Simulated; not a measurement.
Starting geometry of a relaxation of a model of amorphous Hf17O36Al, as a machine-learned potential (CHGNet) left it. It is a model cell: composition and starting density were chosen by hand, and all elements were melted together. Formal charges leave 1 hole over.

```yaml
crystal:
  lattice:
    - [8.86003, 0.00000, 0.00000]
    - [0.00000, 8.86003, 0.00000]
    - [0.00000, 0.00000, 8.86003]
  atoms:
    - { symbol: Hf, position: [0.70625, 0.50957, 0.73774] }
    - { symbol: Hf, position: [0.22473, 0.53335, 0.26793] }
    - { symbol: Hf, position: [0.51050, 0.33170, 0.16976] }
    - { symbol: Hf, position: [0.94002, 0.22509, 0.69602] }
    - { symbol: Hf, position: [0.61306, 0.91267, 0.71579] }
    - { symbol: Hf, position: [0.55668, 0.70039, 0.39937] }
    - { symbol: Hf, position: [0.35564, 0.27144, 0.50878] }
    - { symbol: Hf, position: [0.86498, 0.47871, 0.36818] }
    - { symbol: Hf, position: [0.37784, 0.95769, 0.22010] }
    - { symbol: Hf, position: [0.37947, 0.54258, 0.84496] }
    - { symbol: Hf, position: [0.26793, 0.16264, 0.84989] }
    - { symbol: Hf, position: [0.70236, 0.74975, 0.02472] }
    - { symbol: Hf, position: [0.90458, 0.25626, 0.07756] }
    - { symbol: Hf, position: [0.14599, 0.81505, 0.96044] }
    - { symbol: Hf, position: [0.21511, 0.92153, 0.57043] }
    - { symbol: Hf, position: [0.72596, 0.11067, 0.40395] }
    - { symbol: Hf, position: [0.95618, 0.84199, 0.27829] }
    - { symbol: O, position: [0.58900, 0.55754, 0.95677] }
    - { symbol: O, position: [0.77202, 0.08182, 0.65223] }
    - { symbol: O, position: [0.02909, 0.40669, 0.18696] }
    - { symbol: O, position: [0.41437, 0.04759, 0.69603] }
    - { symbol: O, position: [0.53071, 0.80228, 0.18320] }
    - { symbol: O, position: [0.33307, 0.77339, 0.41313] }
    - { symbol: O, position: [0.93419, 0.78928, 0.03474] }
    - { symbol: O, position: [0.30672, 0.99439, 0.00383] }
    - { symbol: O, position: [0.63549, 0.94059, 0.93364] }
    - { symbol: O, position: [0.56861, 0.26253, 0.44185] }
    - { symbol: O, position: [0.04653, 0.18410, 0.91976] }
    - { symbol: O, position: [0.89119, 0.26573, 0.45886] }
    - { symbol: O, position: [0.73966, 0.36856, 0.20021] }
    - { symbol: O, position: [0.76504, 0.72283, 0.78758] }
    - { symbol: O, position: [0.31120, 0.06184, 0.41482] }
    - { symbol: O, position: [0.55378, 0.11038, 0.21487] }
    - { symbol: O, position: [0.12694, 0.95372, 0.78306] }
    - { symbol: O, position: [0.93647, 0.46647, 0.64542] }
    - { symbol: O, position: [0.25748, 0.62095, 0.04083] }
    - { symbol: O, position: [0.69971, 0.55371, 0.50710] }
    - { symbol: O, position: [0.40555, 0.30678, 0.97488] }
    - { symbol: O, position: [0.77181, 0.68802, 0.25787] }
    - { symbol: O, position: [0.49329, 0.71346, 0.68979] }
    - { symbol: O, position: [0.19436, 0.68572, 0.74609] }
    - { symbol: O, position: [0.80681, 0.33252, 0.86901] }
    - { symbol: O, position: [0.15773, 0.87080, 0.19131] }
    - { symbol: O, position: [0.49646, 0.40752, 0.69746] }
    - { symbol: O, position: [0.64432, 0.90377, 0.46871] }
    - { symbol: O, position: [0.86935, 0.06465, 0.21376] }
    - { symbol: O, position: [0.46221, 0.53088, 0.27659] }
    - { symbol: O, position: [0.03557, 0.63502, 0.36866] }
    - { symbol: O, position: [0.20632, 0.40029, 0.79491] }
    - { symbol: O, position: [0.01278, 0.92835, 0.47764] }
    - { symbol: O, position: [0.30291, 0.31132, 0.27793] }
    - { symbol: O, position: [0.23513, 0.46988, 0.49912] }
    - { symbol: O, position: [0.16096, 0.18042, 0.62679] }
    - { symbol: Al, position: [0.12561, 0.52180, 0.65588] }
```

The numbers are results of PBE, scalar-relativistic without spin-orbit coupling (plane waves to 420 eV, PAW), not measurements. Sampling: the zone centre alone; Fermi-Dirac width 0.02 eV; collinear spin, started from a total moment of 1 μB (at the end a net moment of 1.0 μB). The cell may change its volume and shape.

Bonds are counted up to Hf-Hf 3.34 Å, Hf-O 2.58 Å, Hf-Al 3.00 Å, O-O 1.58 Å, O-Al 2.24 Å, Al-Al 2.66 Å. Two cations that share two anions don't count as bonded, nor two that share one unless they lie closer than Hf-Hf 3.25 Å, Hf-Al 2.92 Å, Al-Al 2.59 Å.

Task: What does the relaxation do?

Result: The energy falls by 19 meV/atom in 45 steps, and the largest force component goes from 0.78 to 0.015 eV/Å. Self-consistency was reached. The volume changes by +2.6 %, to 713.7 Å³ (the energy change holds a step of up to some meV/atom where a fresh plane-wave basis is taken at the new cell). Stress components of up to 0.0 GPa stay. Mean coordination at one set of cut-offs (metal atoms count anions alone where O, N, F or Cl are present): Hf 6.12 to 6.00, O 3.00 to 2.94, Al 4.00 to 4.00. A later run seeded with moments kept them.

Task: Which 6 atoms move most, and how (Å, apart from the cell's own change and a common shift)?

Result: 
| atom | dx | dy | dz |
|---|---|---|---|
| O40 | -0.31 | 0.55 | 0.86 |
| O21 | 0.21 | 0.67 | 0.15 |
| O34 | 0.52 | -0.07 | -0.07 |
| Hf15 | -0.08 | -0.52 | -0.03 |
| O44 | 0.03 | 0.51 | -0.02 |
| O50 | -0.07 | -0.44 | 0.08 |
